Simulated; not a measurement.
Cell and atoms of molten zirconia (Zr20O40): The frame is taken from the liquid, at a set temperature of 3300 K (mean kinetic temperature of the stretch 3180 K), run with the CHGNet potential and a short-range wall. O atoms were pushed apart under 1.9 Å during the dynamics, to hinder bonds among them. The volume is set by the preparation, not predicted. It is a model cell: composition and starting density were chosen by hand, and all elements were melted together. The stretch lasted under a few ps.

```
ZrO2
1.0
    9.10391     0.00000     0.00000
    0.00000     9.10391     0.00000
    0.00000     0.00000     9.10391
Zr O
20 40
Cartesian
  0.36633   3.01309   5.93383
  1.55350   6.26496   5.15056
  1.57205   2.48069   9.09482
  2.56169   7.76159   0.04271
  1.39379   0.93273   2.97452
  4.84290   6.85869   2.69253
  7.86497   7.51405   2.16724
  3.05252   0.07454   6.05646
  8.38791   5.23588   8.35986
  6.38212   1.35374   4.36123
  8.50556   8.47624   6.21990
  4.82724   4.75027   8.94715
  7.37945   4.36163   2.87288
  6.15523   3.15867   6.55584
  1.67932   5.46266   1.80968
  5.45807   6.06454   6.12421
  7.78489   1.86094   0.02234
  3.30505   3.82988   4.17177
  5.81962   8.91525   8.02159
  4.69101   1.70589   1.12986
  8.34496   1.56734   4.75386
  4.04445   7.97263   1.48352
  6.47297   5.84550   3.82064
  2.57646   8.28441   4.22184
  1.68941   2.25821   7.20906
  4.94644   1.49873   6.44434
  7.66143   6.12456   0.88872
  7.09662   8.67974   0.68481
  8.71745   4.11740   4.77903
  0.58823   0.66558   8.59256
  7.01609   7.19001   7.12959
  5.85235   9.10193   3.07600
  8.72844   3.25862   7.80271
  3.01815   6.76464   6.48246
  0.82536   8.01057   0.96346
  3.23618   5.50886   3.47871
  1.41644   5.27791   8.60954
  2.13734   3.53945   2.34559
  5.78395   1.81001   8.52228
  2.11078   4.42086   5.67907
  6.52763   4.05760   8.81397
  1.31392   0.13629   6.28245
  2.56805   1.07570   1.27232
  3.54496   3.12541   0.10481
  6.39203   2.36201   2.12086
  7.20314   4.97367   6.85523
  0.15424   6.44591   6.45197
  4.98404   7.50160   4.93500
  0.35624   5.91638   3.02416
  2.15181   2.32499   4.53192
  4.63005   4.29903   6.22557
  4.30081   2.12021   3.56690
  8.85131   7.82318   4.23541
  9.07926   1.31613   1.90112
  5.53050   5.52531   1.45429
  4.72537   6.77512   8.11474
  6.04316   3.57211   4.41713
  0.28080   4.06655   0.94502
  7.40083   0.47744   7.35721
  3.62639   0.13725   8.13275
```

Level of theory: PBE, scalar-relativistic without spin-orbit coupling (plane waves to 420 eV, PAW). Sampling: the zone centre alone; Fermi-Dirac width 0.1 eV; no spin polarisation.

### Question
What static pressure (without the ions' kinetic part) does the frame have on this sampling and cutoff?

### Answer
4.66 GPa

### Question
Give the forces on the atoms.

### Answer

```tsv
atom	Fx	Fy	Fz
Zr1	4.83	-3.22	-0.95
Zr2	0.55	1.96	0.05
Zr3	-0.01	0.05	0.33
Zr4	-0.18	1.98	-2.09
Zr5	3.57	-0.28	2.35
Zr6	-1.11	0.79	6.80
Zr7	3.29	2.70	0.99
Zr8	3.96	-0.67	-2.78
Zr9	2.71	2.04	0.09
Zr10	-3.88	-0.33	-4.16
Zr11	2.92	-4.02	-2.23
Zr12	-2.98	2.65	-0.99
Zr13	0.46	-0.49	2.48
Zr14	0.26	0.99	0.43
Zr15	-0.59	-3.92	-1.80
Zr16	0.95	5.24	0.14
Zr17	2.30	-2.15	2.69
Zr18	2.09	-7.34	1.59
Zr19	-3.21	-6.47	0.96
Zr20	-2.81	-0.50	4.27
O21	-0.87	-1.00	1.34
O22	-1.96	1.20	-2.95
O23	1.39	0.87	-1.85
O24	-0.92	0.61	-0.85
O25	3.42	0.50	0.80
O26	1.10	-1.52	-3.35
O27	0.65	-0.42	1.29
O28	-1.59	1.51	-0.82
O29	-3.29	3.52	-5.18
O30	-2.19	1.91	0.72
O31	-0.99	2.99	-0.17
O32	1.40	-1.64	-0.29
O33	-2.07	-2.00	1.03
O34	-1.02	1.89	-0.45
O35	0.79	-2.57	1.78
O36	0.29	7.03	-3.42
O37	2.10	2.45	1.51
O38	0.66	1.23	0.18
O39	0.96	0.34	1.91
O40	-1.24	0.58	-0.08
O41	1.22	-2.12	0.53
O42	-5.10	-1.15	0.49
O43	1.12	-0.34	0.83
O44	2.77	0.91	0.42
O45	1.60	1.39	-1.40
O46	-2.42	-1.96	-3.55
O47	-0.12	1.16	1.79
O48	0.38	0.48	-0.28
O49	-1.74	-0.14	0.05
O50	-4.06	-4.17	0.28
O51	-1.15	-1.27	1.81
O52	1.20	-1.17	-1.86
O53	-1.41	2.12	-0.27
O54	-2.66	1.33	-1.19
O55	-1.24	-1.12	1.23
O56	0.72	-1.62	1.29
O57	1.98	-1.46	0.58
O58	-3.56	-1.57	0.79
O59	2.31	4.99	-1.20
O60	0.39	-0.78	0.35
```
(forces in eV/Å)
